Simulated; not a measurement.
A thermal frame of MoS2 (2H layers), cell Mo32S64, begun in the crystal structure [in the run: it stayed crystalline; mean temperature 1313 K (target 1250 K); density 4.90 g/cm³, volume +2 % from the start crystal's; under uneven stress (diagonal components 0.9 GPa apart)], from MD with PBE + D3(BJ) at 1250 K. Calculation: PBE + D3(BJ) (plane waves, PAW).

```
Property                                          Result
-----------------  -------------------------------------
plane-wave cutoff                                 420 eV
k-points                                          Γ only
Fermi-Dirac width                               0.108 eV
spin               not polarised; no spin-orbit coupling
```

A check of the k-sampling: on the last frame of the same run a denser mesh moved the PBE + D3(BJ) forces by 0.039 eV/Å rms, the static pressure by -0.31 GPa and the free energy by -12 meV/atom.

```xyz
96
Lattice="12.6425 0.0000 0.0000 0.0000 11.0803 0.0000 0.0000 0.0000 12.4036" Properties=species:S:1:pos:R:3 pbc="T T T"
S      1.6000     0.9677     4.3921
S     -0.5371     1.9403    10.8882
S      0.1616     1.8721     7.6932
S      1.4738     0.9377     1.2570
S     -0.1502     3.5450     4.6457
S      1.7415     4.6187    10.8906
S      1.3734     4.6925     7.6989
S     -0.1245     3.8434     1.5425
Mo     1.5428     1.0427     9.3201
Mo    -0.1333     1.8312     2.8593
Mo    -0.2208     3.7743     9.1959
Mo     1.5025     4.7931     3.0159
S      1.5891     6.5998     4.5646
S     -0.2411     7.3980    10.7938
S      0.0936     7.4543     7.5508
S      1.3931     6.5412     1.4116
S      0.1093     9.4203     4.8691
S      1.4257    10.0962    10.8680
S      1.7389    10.2539     7.6023
S      0.0792     9.3170     1.3989
Mo     1.5958     6.3508     9.1377
Mo    -0.0195     7.5369     2.9355
Mo     0.1338     9.1519     9.0519
Mo     1.5627    10.1839     2.8632
S      4.4803     1.0805     4.5149
S      3.0677     1.8648    10.8312
S      3.3082     1.9984     7.7652
S      4.6813     1.2835     1.4760
S      2.9326     3.6068     4.6821
S      4.6616     5.0131    10.7460
S      4.9037     4.7760     7.7337
S      2.9448     4.0675     1.3520
Mo     4.8263     1.0653     9.5445
Mo     3.0727     2.1170     2.7854
Mo     3.2094     3.9177     9.2662
Mo     4.6140     4.7154     3.0041
S      4.4613     6.5718     4.5382
S      2.9154     7.4424    10.6482
S      3.0285     7.4768     7.4180
S      4.7504     6.4795     1.3544
S      2.9351     9.3259     4.2890
S      4.6269    10.1867    10.9745
S      4.4586    10.3773     7.6537
S      3.2277     9.3371     1.2094
Mo     4.6325     6.6588     9.0593
Mo     3.0553     7.4169     2.8087
Mo     3.0219     9.2863     9.2280
Mo     4.5626    10.4396     2.7274
S      7.9039     1.0727     4.5802
S      6.2948     2.1645    10.8664
S      6.1597     2.0008     7.8600
S      7.9359     0.9924     1.4842
S      5.7948     3.8465     4.7744
S      7.9209     4.6732    10.9230
S      7.8660     4.4260     7.7552
S      6.3391     3.8796     1.5000
Mo     7.7983     0.9249     9.2188
Mo     6.2205     1.9771     3.0364
Mo     6.3615     3.8261     9.3456
Mo     7.7831     4.5486     3.0850
S      7.9174     6.3859     4.8434
S      5.9555     7.4306    10.6525
S      6.1853     7.4242     7.6044
S      7.6905     6.4556     1.6291
S      6.1722     9.3653     4.4155
S      7.9179    10.1076    10.6708
S      7.9939    10.1104     7.5950
S      6.3948     9.2949     1.5429
Mo     7.9572     6.5412     9.1984
Mo     6.1755     7.4740     3.2089
Mo     6.2312     9.2730     9.1483
Mo     7.9072    10.1738     3.2836
S     11.1924     1.0843     4.5981
S      9.3518     1.6176    10.7690
S      9.3283     1.8297     7.6512
S     10.8450     0.6994     1.5590
S      9.4498     3.8540     4.6974
S     11.0933     4.5893    10.7056
S     10.7527     4.6297     7.6265
S      9.5529     4.0108     1.6020
Mo    10.9446     0.7932     9.1824
Mo     9.4604     1.9709     3.0404
Mo     9.4588     3.7035     9.3315
Mo    11.0595     4.8652     3.2400
S     11.1255     6.5552     4.8296
S      9.5082     7.4921    10.7684
S      9.3435     7.5315     7.5105
S     11.0147     6.4606     1.5525
S      9.3440     9.2148     4.9163
S     11.2281    10.0765    10.7823
S     11.2275    10.1325     7.5256
S      9.3691     9.1324     1.8371
Mo    10.8844     6.2695     9.0004
Mo     9.3852     7.2313     3.2039
Mo     9.6609     9.2298     9.2882
Mo    11.1120    10.0349     3.2030
```

Question: Give the forces on atoms 57, 59, 62, 67, 82, 87 (eV/Å), the Kohn-Sham gap at the supercell's Γ point.

Answer: 
| atom | Fx Fy Fz |
|---|---|
| Mo57 | -0.048 -0.007 -0.378 |
| Mo59 | -1.414 1.328 0.084 |
| S62 | 3.366 1.301 1.267 |
| S67 | -0.766 0.509 1.307 |
| Mo82 | 0.359 0.098 0.424 |
| S87 | 0.783 -1.004 1.268 |
- Kohn-Sham gap at the supercell's Γ point = 0.70 eV
